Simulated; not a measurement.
DFT, PBE, plane waves, the program's default PAW files: diamond-structure Si with 1 P on Si sites, atoms displaced (Si63P), unrelaxed at the host's lattice constant, 64 atoms. Basis and mesh were picked for this test and aren't claimed converged.

Input:
```yaml
crystal:
  lattice:
    - [10.862, 0.0, 0.0]
    - [0.0, 10.862, 0.0]
    - [0.0, 0.0, 10.862]
  atoms:
    - { symbol: Si, position: [0.001389, 0.996375, 0.000039] }
    - { symbol: Si, position: [0.129303, 0.12369, 0.129899] }
    - { symbol: Si, position: [0.997929, 0.247701, 0.251185] }
    - { symbol: Si, position: [0.125008, 0.375147, 0.37695] }
    - { symbol: Si, position: [0.249867, 0.003965, 0.249356] }
    - { symbol: Si, position: [0.374248, 0.126805, 0.376184] }
    - { symbol: Si, position: [0.246493, 0.251766, 0.998593] }
... (54 lines of coordinates left out) ...
    - { symbol: Si, position: [0.747269, 0.753144, 0.49751] }
    - { symbol: Si, position: [0.874036, 0.876508, 0.626731] }
    - { symbol: P, position: [0.375747, 0.374766, 0.119023] }
kpoints:
  mp_grid: { grid: [2, 2, 2] }
hamiltonian:
  xc: pbe
  pseudopotentials: { kind: paw }
scf:
  occupations: { method: gaussian, width: 0.05 }
output:
  forces: true
```

The program reports k-points after symmetry: 8, bands at the start: 193, electrons: 257, plane waves at Γ: 25173, cutoff (eV): 420, FFT grid: 75×75×75, symmetry operations: 1.

Hardware: Arm Neoverse V2, 96 cores on 1 socket, no SMT, 1 L3 cache group.

Wall times, medians of two to five repeats, each run alone on the node (launch to exit). Processes are pinned to neighbouring cores unless said otherwise. The times hold for this build (release build for Arm (Neoverse V2), one process with threads). Scratch files lie in a memory file system.

Started as
```bash
OMP_NUM_THREADS=32 DFT_TIMINGS=1 dft run --backend cpu --threads 32 --max-ram 200GiB --events-out run.ndjson --runs-dir run.runs --progress --plain run.yaml
```
(32 threads, --pin auto (default)) it takes 4.9 s and 7 SCF iterations.

**Question.** How long does it take after this change: 88 threads, --pin off?

**Answer.** About 2.7 s (3 runs within 1 %): 1.8× as fast, on 88 cores in place of 32, so 1.5× the core-time. The largest move is in band solves (diag): 3.7 s to 1.8 s. What the program resolved moves too: eigensolver slots from 7 to 8, workers bound from true to false. Applications of H to a band go from 23325 to 23317. Change in the result: energy under 0.001 meV/atom, forces (largest component) under 0.001 meV/Å.
